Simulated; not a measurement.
AgI with two functionals, uniaxial stress, 3 GPa compression along x

Base system: AgI in the rock salt structure (space group Fm-3m, No. 225; a = 6.158 Å; a model cell, its experimental status unchecked). Axes: x, y, z lie along the cube axes.

(Cell as relaxed with PBE.)

Levels (PAW): PBE (420 eV, scalar-relativistic without spin-orbit coupling); PBEsol (420 eV, no spin-orbit coupling).

Each level relaxes its own structure.

```
base                      PBE    PBEsol
-------------------  --------  --------
volume per atom      29.19 Å³  26.80 Å³
lattice parameter a   6.158 Å   5.985 Å
band gap              0.72 eV   0.38 eV
```

Now apply this change: uniaxial stress, 3 GPa compression along x, with the cell and atoms free to relax against it.

```tsv
quantity	PBE	PBEsol
strain response (xx, yy, zz)	(−6.46, +3.15, +3.15) %	(−4.33, +1.63, +1.63) %
energy relative to the base (free energy F)	+16 meV/atom	+10 meV/atom
shortest interatomic distance	2.880 Å	2.863 Å
```

PBE's energy relative to the base lies 5.9 meV/atom above PBEsol's; PBE's shortest interatomic distance lies 0.017 Å above PBEsol's (0.6 %). Neither level is exact; PBEsol is the comparison here, not a measurement.

With I present, leaving out spin-orbit coupling can change the band edges. Beyond what the load breaks, stability against distortions was not tested. This is not the structure that AgI has at room temperature and ambient pressure.
